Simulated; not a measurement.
The reference is InP in the wurtzite structure (space group P6_3mc, No. 186; a model cell, its experimental status unchecked).

```
InP
1.0
    4.20697     0.00000     0.00000
   -2.10349     3.64334     0.00000
    0.00000     0.00000     6.90326
In P
2 2
Direct
  0.33333   0.66667   0.00003
  0.66667   0.33333   0.50003
  0.33333   0.66667   0.37477
  0.66667   0.33333   0.87477
```

Level of theory: DFT with PBE, PAW potentials and a 420 eV plane-wave cutoff, spin-orbit coupling left out, earlier PAW set.

Before the change:

* **Gap between the host's bands**: 0.50 eV
* **Gap character**: direct at Γ

Perturbation: hole doping at 5.0×10^21 cm⁻³ (0.529 per cell), with a uniform compensating background at fixed cell and a 300 K Fermi–Dirac width.

**Question.** Estimate the effect on the Fermi level from band edge, gap between the host's bands and gap character.

**Answer.** The Fermi level relative to the doped band's edge (positive inside the band; to 0.05 eV) is +0.65 eV; the gap between the host's bands goes up by 0.09 eV (0.50 eV → 0.59 eV); the gap character is still direct at Γ.

Charged cell with a jellium background: band edges are those of the host's band count, energies are not comparable with the neutral cell, and many-body gap narrowing is missing. No phonon test of stability was made. This is not the structure that InP has at room temperature and ambient pressure.
